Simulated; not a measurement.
Start from YN in the rock salt structure (space group Fm-3m, No. 225; a = 4.906 Å). Axes: x, y, z lie along the cube axes.

Method: PBE (PAW; 420 eV plane waves; no SOC).

The change: every lattice vector is stretched by 1.00 %, atoms relaxed at fixed cell.

Q: Predict the stress tensor and what it implies for the stiffness.

A: Stress of the strained cell less that of the base (GPa, compression positive):
```
  -4.46    0.00    0.00
   0.00   -4.46    0.00
   0.00    0.00   -4.46
```

Then B = −ΔP/(ΔV/V₀) with ΔV/V₀ = 0.0303 gives secant stiffness values (nonlinear terms included at this strain): B ≈ 147 GPa.

As a check, the harmonic strain energy −½ V₀ Δσ:ε is 6.2 meV/atom; the computed energy rise is 6.4 meV/atom.

Whether these cells are dynamically stable was not tested.
